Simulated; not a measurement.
**MgTe: strain along the normal**

MgTe (wurtzite, P6_3mc, 33.389 Å³/atom and stress up to 0.01 GPa in the relaxed cell, c along z) under an equal strain ε in the (0001) plane with the normal axis free, as in a coherent film. PBEsol in a plane-wave DFT program (PAW, default set), 420 eV, 8×8×5 Γ-centred mesh, Fermi-Dirac smearing 0.05 eV; ions are relaxed, or left where forces stay under 0.02 eV/Å, within the symmetry of each cell.

Here s stands for strain and y for normal strain.

| strain (%) | normal strain (%) |
|---|---|
| -1.20 | 1.08 |
| -0.60 | 0.54 |
| 0.00 | 0.00 |
| 0.60 | -0.57 |
| 1.20 | -1.14 |
| 3.00 | ? |

Task: Fit y against s with a straight line, and predict the withheld value at s = 3.00.

Result: Means: s 0, y -0.018. About the means, the sum of products is -3.3300 and the sum of squares of s is 3.6000; the slope is their ratio. Least squares gives y = -0.018 - 0.9250·s. Residuals (row less fit): -0.012, 0.003, 0.018, 0.003, -0.012; standard error 0.014 (degrees of freedom: 3). The slope, -0.925 ± 0.008, is the elastic response of the normal axis, −2C13/C33. At the withheld row, y = -0.018 - 0.9250 × 3.0 = -2.793%. The calculation gives -2.90%, 0.107% below the prediction (2.7 % of the range of y in the table). The row lies outside the fitted rows, so this is an extrapolation. From the scatter of the fitted rows alone, a prediction at this place has a standard error of 0.028%, so the miss is 3.8 times that.

A polynomial of degree 2 through the 10 other runs of the series gives -2.88 there, so most of the miss is curvature that the fit leaves out. Spin-orbit coupling is left out, which can shift these values for the heavy elements here. Rows are the converged runs of the series near zero and its far end; series whose fitted rows scatter by over a few per cent of the range, as at a crossing or softening among them, aren't shown in this form, nor equations of state whose B0' disagrees with the runs' pressures. Most that stay on the fit to the last digits aren't either.
